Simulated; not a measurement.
Starting geometry of a relaxation of a model of amorphous Al46O73H2 on silicon (001), as an ab initio quench left it, thermal displacements included (the thermostat lags, so the frame can be far hotter than the set 300 K). It is a model cell: composition and starting density were chosen by hand.

```xyz
193
Lattice="10.9400 0.0000 0.0000 0.0000 10.9400 0.0000 0.0000 0.0000 24.4224" Properties=species:S:1:pos:R:3 pbc="T T T"
Si    10.7669     0.2385     0.3337
Si     2.9076     3.1285     0.3821
Si    10.3404     6.0744     0.6392
Si     2.4390     8.2469     0.2930
Si     5.6966    10.9071     0.2308
Si     8.4652     2.4808     0.3645
Si     5.6784     5.4939     0.2593
Si     8.6373     7.6086     0.2970
Si     1.3880     1.5529     1.6964
Si     4.3938     4.2380     1.7658
Si     1.3182     6.7404     1.5793
Si     4.1764     9.5362     1.4359
Si     6.8704     1.4661     1.8237
Si     9.5745     4.1171     1.7726
Si     6.8300     6.9257     1.5990
Si     9.5718     9.5222     1.5492
Si     0.0000     2.7350     3.0350
Si     2.7350     0.0000     3.0350
Si     0.0000     8.2050     3.0350
Si     2.7350     5.4700     3.0350
Si     5.4700     2.7350     3.0350
Si     8.2050     0.0000     3.0350
Si     5.4700     8.2050     3.0350
Si     8.2050     5.4700     3.0350
Si     1.3670     4.1020     4.4020
Si     4.1020     1.3670     4.4020
Si     1.3670     9.5720     4.4020
Si     4.1020     6.8370     4.4020
Si     6.8370     4.1020     4.4020
Si     9.5720     1.3670     4.4020
Si     6.8370     9.5720     4.4020
Si     9.5720     6.8370     4.4020
Si     0.0000     0.0000     5.7700
Si     2.7350     2.7350     5.7700
Si     0.0000     5.4700     5.7700
Si     2.7350     8.2050     5.7700
Si     5.4700     0.0000     5.7700
Si     8.2050     2.7350     5.7700
Si     5.4700     5.4700     5.7700
Si     8.2050     8.2050     5.7700
Si     1.3670     1.3670     7.1380
Si     4.1020     4.1020     7.1380
Si     1.3670     6.8370     7.1380
Si     4.1020     9.5720     7.1380
Si     6.8370     1.3670     7.1380
Si     9.5720     4.1020     7.1380
Si     6.8370     6.8370     7.1380
Si     9.5720     9.5720     7.1380
Si     0.0000     2.7350     8.5050
Si     2.7350     0.0000     8.5050
Si     0.0000     8.2050     8.5050
Si     2.7350     5.4700     8.5050
Si     5.4700     2.7350     8.5050
Si     8.2050     0.0000     8.5050
Si     5.4700     8.2050     8.5050
Si     8.2050     5.4700     8.5050
Si     1.2580     4.1132     9.8430
Si     3.8544     1.4571     9.9421
Si     1.3399     9.4975     9.8014
Si     3.9221     6.7006     9.9731
Si     6.8413     4.2275    10.1335
Si     9.5833     1.4190    10.1436
Si     6.8071     9.6687     9.9483
Si     9.4057     7.0987     9.8486
Si    10.8559    10.6741    11.1971
Si     2.7492     3.1128    11.3399
Si     0.1920     5.9083    10.9954
Si     2.8510     8.3448    11.2024
Si     5.1126    10.7955    11.1431
Si     8.2631     2.8962    11.4919
Si     5.2068     5.3899    11.5189
Si     7.8981     8.1003    11.2322
Al     7.7491    10.3228    22.4771
Al     2.9228     7.6152    13.7227
Al     0.8950     0.2468    18.9598
Al     9.7765     9.8235    17.5201
Al     0.3671     7.2435    20.8299
Al     7.3587     2.1182    18.3144
Al     2.5368     1.9001    14.5440
Al     0.5313     6.1176    13.2858
Al     6.1118     7.3810    13.5440
Al     9.0731     0.7375    14.7548
Al    10.4640     7.5046    15.8295
Al     4.1684     3.3599    21.8518
Al    10.3265     5.0837    22.9659
Al     2.2312     2.9109    17.5654
Al     7.0938     2.3576    21.2177
Al     4.1080     5.6880    17.2462
Al     9.3377     3.7833    13.9302
Al     3.8085     0.4761    16.4872
Al     1.4543    10.1401    15.5494
Al     4.3287     0.7294    22.9678
Al     1.0897     5.4641    18.3488
Al    10.3780     1.5291    22.0309
Al     6.4570     3.7559    15.8884
Al     4.8326     6.2365    20.6410
Al     8.5823     5.0818    17.0908
Al    10.2672     1.8701    16.7715
Al     2.4440     1.3148    20.5795
Al     3.7408     9.6295    20.6168
Al     7.7327     7.9735    16.2667
Al     1.3856     4.6506    15.4152
Al     3.8924    10.0009    13.6950
Al     9.5068     9.2125    20.9863
Al     4.7667     8.6061    17.2679
Al     8.1992     6.7545    21.6120
Al     4.4410     4.3242    14.1357
Al     6.6610    10.3063    19.9504
Al     1.0199     4.0329    21.1130
Al     3.5424     5.7722    23.6247
Al     1.4456    10.0254    22.5366
Al     0.4384     1.1826    12.8713
Al     9.4812     3.6495    19.5951
Al     6.7456     0.1517    16.4973
Al     6.6328     4.9350    19.2650
Al     9.6305     8.9296    12.8931
Al     6.3258     1.3591    13.5965
Al     7.3106     4.1434    23.4250
O      8.1556     9.6660    16.6638
O      7.0761    10.2392    24.0952
O      1.3071     9.3945    24.2399
O      9.5407    10.7696    22.0539
O      2.2590     9.0991    14.2385
O      7.5193     9.2475    21.0964
O      0.4749     5.6880    21.6357
O      6.5138     7.3807    11.8538
O      0.4159     5.8125    16.7094
O     10.8666     4.7608    14.2351
O      6.6092     6.2580    20.9121
O      6.3297     7.8209    17.2289
O      3.7571     9.6890    11.7856
O      2.1361     6.0516    14.3288
O      1.3062     6.8271    19.3451
O      9.8963     2.0267    13.7481
O      6.0483     3.2895    22.1898
O      8.9166     4.0312    12.4022
O      3.6084     7.2832    17.0496
O      2.6342     4.7532    17.7535
O      2.0870     1.9828    12.4616
O     10.4771     7.5008    13.8993
O      0.6942     0.5962    23.2287
O      9.0394     6.8408    16.7201
O      0.5193     8.8399    21.6078
O      5.1873     0.2573    12.7242
O      8.1960     7.8584    23.1108
O      7.4273     7.8563    14.5084
O      7.2047     0.6077    14.8600
O      3.5945     2.1797    16.6230
O      8.7600     5.1520    19.0418
O      6.5101     2.0673    16.7407
O      4.0605     1.4666    21.3716
O      6.8077     4.6479    17.3661
O      3.1859    10.2642    22.3067
O      0.6595     1.2153    20.7186
O      4.1210     7.8400    21.1134
O      5.1412    10.3369    16.6157
O      5.1919     9.5494    19.3597
O      8.4028     4.1798    15.5020
O      3.7567     0.6002    14.6946
O      2.2047    10.3252    19.9552
O      6.5380     3.1267    19.6373
O      5.6558     2.9482    14.3157
O      4.7885     4.8394    15.7690
O      9.0487     2.6774    17.9715
O      2.5854     3.2483    20.9251
O      2.1093     1.5722    18.8355
O      7.3496     0.3106    18.5248
O      9.0381     2.3683    20.7624
O      2.5158    10.2555    16.9473
O      3.1414     7.4827    23.4313
O      2.7386     3.7190    14.5777
O     10.1011     9.6955    19.2751
O      4.9551     5.6970    18.9591
O      5.4452     5.6438    13.1497
O      6.7393     0.5864    21.4380
O      9.4787     1.1703    24.3221
O      0.7450     3.0789    16.5181
O      2.2966     4.4954    23.8720
O      0.3293     4.0630    19.4681
O      9.5402     7.4020    20.6285
O      4.0132     3.8848    12.1574
O      9.7361    10.1754    14.0507
O      8.6166     4.9742    22.2844
O      3.8072     2.3890    23.5295
O     10.8462     3.3491    22.3928
O      1.0470     0.6171    14.5168
O      7.1957     1.8492    12.2231
O      4.6080     8.3191    13.9519
O     10.8439     0.4204    17.4801
O      0.0710     8.9453    16.4212
O      4.0170     5.2151    21.8699
H      3.8647     7.6297    22.0990
H      1.2998     6.9734    10.7543
```

Level of theory: PBE, scalar-relativistic without spin-orbit coupling (plane waves to 420 eV, PAW). Sampling: the zone centre alone; Fermi-Dirac width 0.05 eV; no spin polarisation. The cell may change along c alone.

Neighbours within Si-Si 2.60 Å, Si-Al 2.55 Å, Si-O 2.12 Å, Si-H 1.70 Å, Al-Al 2.66 Å, Al-O 2.30 Å, Al-H 1.82 Å, O-O 1.58 Å, O-H 1.16 Å, H-H 0.90 Å count as bonded. Two cations that share two anions don't count as bonded, nor two that share one unless they lie closer than Si-Si 2.38 Å, Si-Al 2.48 Å, Al-Al 2.59 Å.

Q: What does the relaxation do?

A: The energy falls by 81 meV/atom in 25 steps, and the largest force component goes from 4.70 to 0.019 eV/Å. Self-consistency was reached. The volume changes by -0.6 %, to 2905.1 Å³ (the energy change holds a step of up to some meV/atom where a fresh plane-wave basis is taken at the new cell). Stress components of up to 1.2 GPa stay. Mean coordination at one set of cut-offs (metal atoms count anions alone where O, N, F or Cl are present; crystal and film together): Si 3.92 to 3.99, Al 3.93 to 4.07, O 2.75 to 2.84, H 1.00 to 1.00.

Q: Which 12 atoms move most, and how (Å, apart from the cell's own change and a common shift)?

A: 
```json
[
 {"atom": "O130", "dx": "0.38", "dy": "0.70", "dz": "0.83"},
 {"atom": "O146", "dx": "-0.66", "dy": "-0.26", "dz": "0.64"},
 {"atom": "O137", "dx": "0.55", "dy": "0.09", "dz": "0.25"},
 {"atom": "Al108", "dx": "0.08", "dy": "-0.36", "dz": "-0.47"},
 {"atom": "Al105", "dx": "0.17", "dy": "0.25", "dz": "0.41"},
 {"atom": "O176", "dx": "0.07", "dy": "0.37", "dz": "-0.26"},
 {"atom": "O124", "dx": "0.21", "dy": "-0.15", "dz": "-0.36"},
 {"atom": "Al112", "dx": "-0.08", "dy": "-0.25", "dz": "0.35"},
 {"atom": "O120", "dx": "-0.16", "dy": "-0.11", "dz": "-0.38"},
 {"atom": "O186", "dx": "0.19", "dy": "0.20", "dz": "0.33"},
 {"atom": "O126", "dx": "0.23", "dy": "-0.08", "dz": "0.31"},
 {"atom": "O175", "dx": "-0.02", "dy": "-0.11", "dz": "-0.38"}
]
```
